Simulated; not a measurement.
Base system: Sr in the fcc (Cu type) structure (space group Fm-3m, No. 225).

```yaml
crystal:
  lattice:
    - [0.00000, 3.01446, 3.01446]
    - [3.01446, 0.00000, 3.01446]
    - [3.01446, 3.01446, 0.00000]
  atoms:
    - { symbol: Sr, position: [0.00000, 0.00000, 0.00000] }
```

Cartesian axes are those of the cell as printed.

Calculations: Kohn–Sham DFT with the PBE functional, run with PAW and 420 eV plane waves, scalar-relativistic without spin-orbit coupling.

For the base:

| Item | Result |
|---|---|
| Pressure | 0.0 GPa |
| Shortest interatomic distance | 4.263 Å |
| Band gap | zero |

Perturbation: tensor shear ε_xy = +0.86 % (engineering shear γ = 0.0172); the atoms relax in the strained cell.

Q: Predict the new energy relative to the base.

A: The energy increases by 0.5 meV/atom.

Q: How does this affect the pressure?

A: The pressure (mean of the normal stresses, compression positive) remains 0.0 GPa.

Q: What happens to the shortest interatomic distance?

A: The shortest interatomic distance falls by 0.037 Å to 4.226 Å.

Q: What happens to the band gap?

A: The band gap stays zero.

No phonon test of stability was made.
